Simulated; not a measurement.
The reference is Ge in the diamond structure (space group Fd-3m, No. 227; a = 5.6222 Å). Axes: x, y, z lie along the cube axes.

Calculations: LDA, PAW, 420 eV (no SOC).

For the base:

The volume per atom is 22.21 Å³ and the pressure is 0.0 GPa.

Now apply this change: compressive biaxial strain of 0.50 % in the plane normal to [001], as in epitaxy on a mismatched substrate; the out-of-plane cell vector and the atoms relax.

Q: Estimate the effect on the volume per atom, valley order and pressure.

A: The volume per atom drops by 0.137 Å³ (22.21 Å³ → 22.08 Å³); the valley order (the lowest conduction-band minima on the path, energy above the VBM, named in the base's zone) amounts to Γ 0.02 eV; L along [1-1-1] 0.10 eV; a point along [100], about 0.9 Å⁻¹ from Γ 0.39 eV; a point along [001], about 0.9 Å⁻¹ from Γ 0.48 eV; the pressure (mean of the normal stresses, compression positive) goes from zero to 0.4 GPa.

Stability against distortions was not tested. The 0.02 eV at Γ is below the width of the smearing (0.05 eV). LDA leaves unstrained Ge with no gap at all, so the strain just opens one at Γ, and it puts Γ below L; in real Ge the L valleys are lowest.
